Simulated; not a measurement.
## CoAl (Pm-3m): the defect Co_Al

Level of theory: PBE, PAW (plane waves to 420 eV). Cell and caveats: 54-site cell; 4×4×4 shifted k-points; start: the Al site; no Hubbard U; no spin polarisation tried, though Co on the Al site of CoAl is known to carry a local moment, so a magnetic state may lie lower and E_f may be too high; finite-size errors of tenths of an eV; the relaxation kept the symmetry of the starting site.

Neighbours after relaxation, in Å: of the Co atom: Co 2.46, Co 2.46, Co 2.46, Co 2.46, Co 2.46, Co 2.46, Co 2.46, Co 2.46 (the shell may go on).

Formation energies E_f are those of the neutral cell. Chemical conditions: Al-rich (Δμ(Al) = -0.26 eV, Δμ(Co) = -0.92 eV, bounded by Al5Co2 (P6_3/mmc); only phases computed here count, gases as isolated molecules at 0 K); Co-rich (Δμ(Al) = -1.18 eV, Δμ(Co) = 0.00 eV; only phases computed here count, gases as isolated molecules at 0 K). Reference phases: Al: fcc Al, Co: hcp Co, ferromagnetic.

```json
[
 {"charge": "0", "moment (μB)": "not spin-polarised", "point group": "Oh", "largest move off a lattice site (Å)": "0.03", "E_f, Al-rich (eV)": "2.71", "E_f, Co-rich (eV)": "0.88"}
]
```

Point groups are those of the whole cell at tolerances of 0.03 and 0.1 Å ("near" where only the looser one holds); none is given for unsettled states.

All states together cost very roughly 4 core-minutes.
